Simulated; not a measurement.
## How the band gap of ScOCl (P4/nmm, No. 129, 6 atoms in the cell; start mp-989195) moves with the method

No measured value is used here.

```json
[
 {"level (code)": "LDA", "value (eV)": "3.78 (indirect)"},
 {"level (code)": "PBEsol", "value (eV)": "3.90 (indirect)"},
 {"level (code)": "r²SCAN", "value (eV)": "4.43 (indirect)"},
 {"level (code)": "dielectric-dependent PBEsol hybrid", "value (eV)": "…"},
 {"level (code)": "HSE06", "value (eV)": "5.62 (indirect)"},
 {"level (code)": "PBE0", "value (eV)": "6.38 (indirect)"},
 {"level (code)": "r²SCAN0", "value (eV)": "…"}
]
```

Task: Complete the blanks.

Result: 
- dielectric-dependent PBEsol hybrid, value (eV): 6.05 (indirect)
- r²SCAN0, value (eV): 6.71 (indirect)

Computed values are for a static lattice.  Values are at the PBE-D3(BJ) cell. Cutoffs and k meshes differ between the levels. The program's density-functional and Hartree–Fock values are scalar-relativistic unless marked +SOC, with PAW data made under PBE.

A start named mp-… is a Materials Project structure, which need not be a measured phase.
